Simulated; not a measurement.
**Several settings converged on InN (F-43m, 2 atoms in the cell)**

```
CELL_PARAMETERS angstrom
      0.00000     2.47755     2.47755
      2.47755     0.00000     2.47755
      2.47755     2.47755     0.00000
ATOMIC_POSITIONS crystal
  In 0.00000 0.00000 0.00000
  N  0.25000 0.25000 0.25000
```

Base method: LDA (PW92), default PAW files made with PBE (plane waves).

Base settings: basis.ecutwfc = 420 eV; kpoints.mp_grid.grid = 9 9 9; hamiltonian.xc = lda; hamiltonian.pseudopotentials = {kind: paw} (the program's default PAW files); scf.occupations.method = fermi_dirac; scf.occupations.width = 0.02 eV.

The count of work is k-points × plane waves × bands × iterations; it is no time. Core times come from one kind of shared machine, to one figure; runs under 30 s give none.

**The force threshold of a relaxation**

On InN (R3m, 2 atoms in the cell): one atom moved by 0.15 angstrom.

In this ladder: relax = atoms.

The mesh stays at the base's, so the ladder's end is converged at best in this setting alone.

Only quantities that move along the ladder and can be compared are tabulated.

| relax.f_tol | largest force left (eV/Å) | relaxation steps |
|---|---|---|
| 0.2 eV/Å | 0.0082 | 3 |
| 0.1 eV/Å | 0.0082 | 4 |
| 0.05 eV/Å | 0.0082 | 4 |
| 0.03 eV/Å | 0.0082 | 4 |
| 0.02 eV/Å | 0.0082 | 4 |
| 0.01 eV/Å | 0.0082 | 4 |
| 0.005 eV/Å | 0.0082 | 4 |
| 0.002 eV/Å | 0.0000 | 5 |
| 0.001 eV/Å | 0.0000 | 5 |

Coarsest relax.f_tol that holds the largest force left within 0.005 eV/Å of the last step, with all finer ones: 0.002 eV/Å; the step before is off by 0.0081 eV/Å.

**The size of a vacancy's supercell**

On InN (F-43m, 4 atoms in the cell), and larger cells.

Steps: 2 x 1 x 1 supercell, one N atom taken out, nothing relaxed; 2 x 2 x 1 supercell, one N atom taken out, nothing relaxed; and so on, with the mesh thinned in proportion.

Only quantities that move along the ladder and can be compared are tabulated.

| atoms | energy of the cell with the vacancy less the whole one (holds the removed atom on the program's zero: only its change counts) (eV) | count of work / last | core time / last (rough) |
|---|---|---|---|
| 4 | 374.542 | 0.13 | – |
| 8 | 375.057 | 0.37 | – |
| 16 | 375.288 | 0.22 | – |
| 24 | 375.373 | 1.2 | 0.9 |
| 36 | 375.382 | 1.8 | 2 |
| 54 | 375.295 | 1.0 | 1 |

Smallest size that holds the energy of the cell with the vacancy less the whole one (holds the removed atom on the program's zero: only its change counts) within 0.1 eV: not settled: the last two steps still differ by 0.087 eV, over half the tolerance, so the ladder does not show it.

On the base run: the starting cell has typed, rounded lattice constants, without a prior relaxation at this level. Its lattice was rescaled by up to half a per cent. The run gives no clean gap (levels at the Fermi energy touch, overlap or are partly filled at this smearing), which alone does not show that the compound is a metal.

Keys are those of the program.
